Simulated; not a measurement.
## Ge: energy against volume

Ge (diamond, Fd-3m, 22.838 Å³/atom at rest, cube axes along x, y and z) under an equal strain ε along all three axes. r2SCAN in a plane-wave DFT program (PAW, default set), 500 eV, 10×10×10 Γ-centred mesh, Fermi-Dirac smearing 0.05 eV; ions are relaxed within the symmetry of each cell.

Here V stands for volume and E for E less E0.

| volume (Å³/atom) | E less E0 (meV/atom) | pressure (GPa) |
|---|---|---|
| 21.495 | 19.81 | 5.00 |
| 21.826 | 10.94 | 3.61 |
| 22.160 | 4.78 | 2.32 |
| 22.498 | 1.18 | 1.12 |
| 22.838 | 0.00 | 0.01 |
| 23.183 | 1.12 | -1.01 |
| 23.531 | 4.37 | -1.94 |
| 23.882 | 9.59 | -2.80 |
| 24.236 | 16.71 | -3.61 |
| 24.956 | ? | ? |

Taking the third-order Birch-Murnaghan form, a cubic in V^(-2/3) for E over the 9 complete rows: With u = V^(-2/3) - 0.1243, the rows have u = 0.0050526, 0.0037414, 0.0024516, 0.0011789, -0.0000696, -0.0013052, -0.0025208, -0.0037170, -0.0048940. Least squares gives E = 0.020 + 115.8·u + 736288·u² + 3217499·u³. Residuals (row less fit): -0.007, 0.012, 0.003, -0.005, -0.016, 0.004, 0.015, -0.007, -0.001; standard error 0.012 (degrees of freedom: 5). Its minimum lies at u = -0.0000787, so V0 = (0.1242213)^(-3/2) = 22.84. There d²E/du² = 1471000 and d³E/du³ = 1.930e7, so B0 = (4/9) × 22.84^(-7/3) × 1471000 × 0.160218 = 70.8 GPa (the last factor turns the table's units into GPa).

**Question.** Estimate the missing E (V = 24.956); what did the run itself give?

**Answer.** u = -0.0072019, so E = 0.020 + 115.8 × (-0.0072019) + 736288 × (-0.0072019)² + 3217499 × (-0.0072019)³ = 36.173 meV/atom. The calculation gives 36.30 meV/atom, 0.127 meV/atom above the prediction (0.3 % of the range of E in the table). The row lies outside the fitted rows, so this is an extrapolation. From the scatter of the fitted rows alone, a prediction at this place has a standard error of 0.049 meV/atom, so the miss is 2.6 times that.

This level leaves no gap over 0.05 eV at ε = 1.50, 2.00 and 3.00 %, where the mesh may be coarse. Other structures, which can take over under pressure, weren't tried. Rows are the converged runs of the series near zero and its far end; series whose fitted rows scatter by over a few per cent of the range, as at a crossing or softening among them, aren't shown in this form.
